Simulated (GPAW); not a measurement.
# Worked example: self-consistent single point of AlN (F-43m, 2 atoms in the cell) in GPAW

Level of theory: PBEsol, GPAW PAW datasets PBEsol (made by gpaw-setup) (plane waves; GPAW).

This input was run:

```python
from ase import Atoms
from ase.units import GPa
from gpaw import GPAW

atoms = Atoms(['Al', 'N'],
              cell=[[0.000000, 2.200950, 2.200950],
                    [2.200950, 0.000000, 2.200950],
                    [2.200950, 2.200950, 0.000000]],
              scaled_positions=[[0.000000, 0.000000, 0.000000],
                                [0.250000, 0.250000, 0.250000]],
              pbc=True)

calc = GPAW(mode={'name': 'pw', 'ecut': 900},
            xc='PBEsol',
            kpts={'size': (8, 8, 8), 'gamma': True},
            occupations={'name': 'fermi-dirac', 'width': 0.05},
            nbands=-6,
            convergence={'density': 1e-05, 'energy': 1e-05, 'bands': -4},
            symmetry={'symmorphic': False, 'tolerance': 0.0005},
            maxiter=150)

atoms.calc = calc

energy = atoms.get_potential_energy()
print('Energy (eV):', round(energy, 6))
forces = atoms.get_forces()
print('Forces (eV/Ang):')
print(forces.round(5))
stress = atoms.get_stress()
print('Stress (GPa, Voigt):', (stress / GPa).round(4))
```

The program printed (abridged):

```
Input parameters:
  convergence: {bands: -4,
                density: 1e-05,
                energy: 1e-05}
  kpts: {gamma: True,
         size: (8, 8, 8)}
  maxiter: 150
  mode: {ecut: 900,
         name: pw}
  nbands: -6
  occupations: {name: fermi-dirac,
                width: 0.05}
  symmetry: {symmorphic: False,
             tolerance: 0.0005}
  xc: PBEsol

species:
  Al:
    name: Aluminium
    Z: 13.0
    valence: 3
    core: 10
    charge: 0.0
    file: Al.PBEsol.gz

    # Using partial waves for Al as LCAO basis

  N:
    name: Nitrogen
    Z: 7.0
    valence: 5
    core: 2
    charge: 0.0
    file: N.PBEsol.gz

    # Using partial waves for N as LCAO basis

Reference energy: -8066.097817  # eV

Spin-paired calculation

Convergence criteria:
 Maximum [total energy] change in last 3 cyles: 1e-05 eV / valence electron
 Maximum integral of absolute [dens]ity change: 1e-05 electrons / valence electron
 Maximum integral of absolute [eigenst]ate change: 4e-08 eV^2 / valence electron
 Maximum number of scf [iter]ations: 150

Symmetries present (total): 24
Symmetries with fractional translations: 0
512 k-points: 8 x 8 x 8 Monkhorst-Pack grid + [1/16,1/16,1/16]
29 k-points in the irreducible part of the Brillouin zone
       k-points in crystal coordinates                weights
   0:     0.00000000    0.00000000    0.00000000          1/512
   1:     0.12500000    0.12500000    0.00000000          6/512
   2:     0.12500000    0.12500000    0.12500000          8/512
   [... 7 lines left out ...]
          ...
  28:     0.50000000    0.50000000    0.50000000          4/512

Wave functions: Plane wave expansion
  Cutoff energy: 900.000 eV
  Number of coefficients (min, max): 1291, 1325
  Pulay-stress correction: 0.000000 eV/Ang^3 (de/decut=0.000000)

Occupation numbers: Fermi-Dirac:
  width: 0.0500  # eV

Eigensolver

Densities:
  Coarse grid: 24*24*24 grid
  Fine grid: 48*48*48 grid
  Total Charge: 0.000000

Density mixing:
  Method: separate
  Backend: pulay
  Linear mixing parameter: 0.05
  old densities: 5
  Damping of long wavelength oscillations: 50

Hamiltonian:
  XC and Coulomb potentials evaluated on a 48*48*48 grid
  External potential:
    NoExternalPotential

XC parameters: PBEsol with 2 nearest neighbor stencil

Number of atoms: 2
Number of atomic orbitals: 8
Number of bands in calculation: 10
Number of valence electrons: 8
Bands to converge: 6

Density initialized from atomic densities
  8 bands from LCAO basis set
  2 bands from random numbers

Atomic positions and initial magnetic moments

Positions:
   0 Al     0.000000    0.000000    0.000000    ( 0.0000,  0.0000,  0.0000)
   1 N      1.100475    1.100475    1.100475    ( 0.0000,  0.0000,  0.0000)

Unit cell:
           periodic     x           y           z      points  spacing
  1. axis:    yes    0.000000    2.200950    2.200950    24     0.1059
  2. axis:    yes    2.200950    0.000000    2.200950    24     0.1059
  3. axis:    yes    2.200950    2.200950    0.000000    24     0.1059

  Lengths:   3.112613   3.112613   3.112613
  Angles:   60.000000  60.000000  60.000000

Effective grid spacing dv^(1/3) = 0.1155

     iter     time        total  log10-change:
                         energy   eigst   dens
iter:   1 --:--:--   -17.522829   +0.69
iter:   2 --:--:--   -17.020425   -0.40  -0.57
iter:   3 --:--:--   -15.630081   -0.94  -0.62
iter:   4 --:--:--   -15.613211   -1.57  -1.01
iter:   5 --:--:--   -15.589361   -1.98  -1.22
iter:   6 --:--:--   -15.590375   -3.61  -2.11
iter:   7 --:--:--   -15.591646   -3.31  -2.21
iter:   8 --:--:--   -15.589803   -3.56  -2.18
iter:   9 --:--:--   -15.589802   -6.15  -3.62
iter:  10 --:--:--   -15.589802c  -7.37  -3.84
iter:  11 --:--:--   -15.589802c  -7.71c -3.81
iter:  12 --:--:--   -15.589802c  -8.71c -3.76
iter:  13 --:--:--   -15.589802c  -8.93c -3.77
iter:  14 --:--:--   -15.589802c  -7.52c -3.79
iter:  15 --:--:--   -15.589801c  -8.23c -3.91
iter:  16 --:--:--   -15.589801c  -8.55c -4.01
   [... 5 lines left out ...]
iter:  22 --:--:--   -15.589801c -10.32c -4.74
iter:  23 --:--:--   -15.589801c  -9.94c -4.79
iter:  24 --:--:--   -15.589801c -10.01c -4.86
iter:  25 --:--:--   -15.589801c -10.23c -4.87
iter:  26 --:--:--   -15.589801c  -9.94c -5.00
iter:  27 --:--:--   -15.589801c -10.52c -5.08c

Converged after 27 iterations.

Dipole moment: (-1.132479, -1.132479, -1.132479) |e|*Ang

Energy contributions relative to reference atoms: (reference = -8066.097817)

Kinetic:        +16.074096
Potential:      -14.286996
External:        +0.000000
XC:             -17.479682
Entropy (-ST):   -0.000000
Local:           +0.102780
SIC:             +0.000000
--------------------------
Free energy:    -15.589801
Extrapolated:   -15.589801

Showing only first 2 kpts
 Kpt  Band  Eigenvalues  Occupancy
  0     2      5.66610    2.00000
  0     3      5.66610    2.00000
  0     4      9.60498    0.00000
  0     5     17.89779    0.00000

  1     2      5.35414    2.00000
  1     3      5.35414    2.00000
  1     4     10.82154    0.00000
  1     5     16.99417    0.00000

Fermi level: 7.28722

Gap: 3.170 eV
Transition (v -> c):
  (s=0, k=0, n=3, [0.00, 0.00, 0.00]) -> (s=0, k=24, n=4, [0.50, 0.50, 0.00])
Direct/indirect transitions are different
Direct gap: 3.939 eV
Transition at: (s=0, k=0, n=3, [0.00, 0.00, 0.00])
Energy (eV): -15.589801

Forces in eV/Ang:
  0 Al   -0.00000    0.00000    0.00000
  1 N     0.00000   -0.00000   -0.00000

Stress tensor:
     0.012462    -0.000000    -0.000000
    -0.000000     0.012462     0.000000
    -0.000000     0.000000     0.012462
Stress (GPa, Voigt): [ 1.9966  1.9966  1.9966  0.     -0.     -0.    ]
```

The run converged in 27 iterations. GPAW prints stress with tension positive.

At such cutoffs GPAW's stress carries a finite-basis (Pulay) error, which enters relaxed cells too; its log prints stress with tension positive.

The starting cell has typed, rounded lattice constants, without a prior relaxation at this level. Its lattice was rescaled by up to half a per cent.
